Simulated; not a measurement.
Start from TiPt3 in the Cu3Au type structure (space group Pm-3m, No. 221; a = 3.948 Å; relaxed with 0.1 eV smearing). Axes: x, y, z lie along the cube axes.

Method: PBE, PAW, 420 eV (without spin-orbit coupling).

Strains are applied to the cell and any free atomic positions relax.

One change was made to it. Results:

The energy rises by 7.2 meV/atom; the shortest interatomic distance drops by 0.047 Å (2.792 Å → 2.745 Å).

Question: Which of these changes matches the shifts?
(A) tensor shear ε_xy = +1.33 %
(B) tensor shear ε_xy = +0.67 %
(C) tensor shear ε_xy = +0.33 %
(D) tensor shear ε_xy = +1.67 %
(E) tensor shear ε_xy = +2.00 %

Answer: D, tensor shear ε_xy = +1.67 %. For comparison, the energy relative to the base in the other runs: tensor shear ε_xy = +2.00 % gives +10 meV/atom; tensor shear ε_xy = +0.33 % gives +0.3 meV/atom; tensor shear ε_xy = +0.67 % gives +1.2 meV/atom; tensor shear ε_xy = +1.33 % gives +4.6 meV/atom.

No phonon test of stability was made. All final runs are without spin polarisation.
